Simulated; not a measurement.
Structure of liquid or glassy (it is in mid-quench) Ti10Al12O38 (periodic cell): The frame is taken from the quench, at a set temperature of 1350 K (mean kinetic temperature of the ramp that ends there 1509 K), run with the CHGNet potential and a short-range wall. O atoms were pushed apart under 1.9 Å during the dynamics, to hinder bonds among them. The volume is set by the preparation, not predicted. It is a model cell: composition and starting density were chosen by hand, and all elements were melted together. The stretch lasted under a few ps.

```xyz
60
Lattice="8.9091 0.0000 0.0000 0.0000 8.9091 0.0000 0.0000 0.0000 8.9091" Properties=species:S:1:pos:R:3 pbc="T T T"
Ti     1.2809     4.3313     2.1536
Ti     6.1553     5.0322     8.6003
Ti     5.9941     7.0275     5.8600
Ti     4.7882     7.7512     3.2622
Ti     3.4764     0.2847     0.6784
Ti     4.0517     2.4364     5.9626
Ti     0.9232     1.7020     6.3003
Ti     2.8873     7.5153     7.4598
Ti     0.2180     0.6715     1.8042
Ti     8.5001     4.9693     5.8071
Al     0.3707     6.7690     0.1488
Al     7.7265     2.4387     3.6788
Al     3.4534     3.4154     0.2055
Al     8.4453     6.7020     3.1615
Al     2.1242     8.4676     4.1641
Al     3.1681     5.4272     4.6858
Al     5.8331     4.1437     4.4327
Al     1.6792     4.4858     7.5531
Al     8.4808     8.5518     5.5806
Al     6.7390     1.1571     7.6824
Al     6.7496     7.8608     0.9979
Al     6.0810     1.8284     1.5397
O      6.6409     7.4030     2.7034
O      3.2859     0.0109     2.7427
O      3.0376     2.8609     7.5091
O      8.8369     1.3747     7.6804
O      4.5745     4.8024     0.2026
O      4.9230     7.1292     7.3679
O      1.6867     0.9091     0.7246
O      1.8121     4.0658     0.3057
O      1.1903     8.5148     6.0914
O      5.3482     8.7867     4.6487
O      2.7191     4.7438     2.9162
O      7.4440     1.2125     2.4651
O      5.8857     2.8631     3.1147
O      4.7454     7.6788     1.1488
O      6.5247     5.1748     6.4424
O      7.8818     6.9400     5.0214
O      3.5519     0.4299     7.7261
O      7.2819     8.5416     6.7045
O      4.1184     3.7749     4.8968
O      8.3674     8.3888     0.5572
O      2.6768     5.5748     6.3595
O      5.2699     5.8173     4.5198
O      4.1810     1.9243     1.0153
O      6.5813     2.9126     8.8946
O      0.8197     3.6965     6.3426
O      0.5852     8.2665     3.4065
O      0.2294     5.9944     1.6867
O      5.7622     1.7972     6.2981
O      2.9579     6.8953     3.9966
O      7.3026     6.2223     0.3877
O      0.4090     5.7760     7.5991
O      6.1738     0.5854     0.1962
O      8.3957     1.4360     5.0070
O      0.5901     2.5828     2.8591
O      1.8515     7.4983     8.8921
O      7.4057     3.6624     5.0136
O      0.3609     5.2643     4.0573
O      2.6622     1.3475     4.9696
```

Calculation: PBE, scalar-relativistic without spin-orbit coupling (plane waves to 420 eV, PAW). Sampling: the zone centre alone; Fermi-Dirac width 0.1 eV; no spin polarisation.

Question: What static pressure (without the ions' kinetic part) does the frame have on this sampling and cutoff?

Answer: 1.29 GPa

Question: Which atoms bear the largest forces, and how large is the r.m.s. force component?

Answer: Ti6 (6.46 eV/Å along [-0.06, -0.97, 0.22]), Ti2 (5.16 eV/Å along [0.58, -0.51, -0.64]), O54 (4.52 eV/Å along [-0.17, -0.60, 0.78]), O57 (4.47 eV/Å along [0.99, 0.06, -0.14]), Al20 (4.32 eV/Å along [0.48, 0.39, -0.79]), O40 (4.30 eV/Å along [-0.81, -0.12, 0.58]), Al11 (4.23 eV/Å along [-0.99, -0.06, -0.13]), Al22 (3.84 eV/Å along [-0.44, 0.71, -0.55]). The r.m.s. component is 1.65 eV/Å.
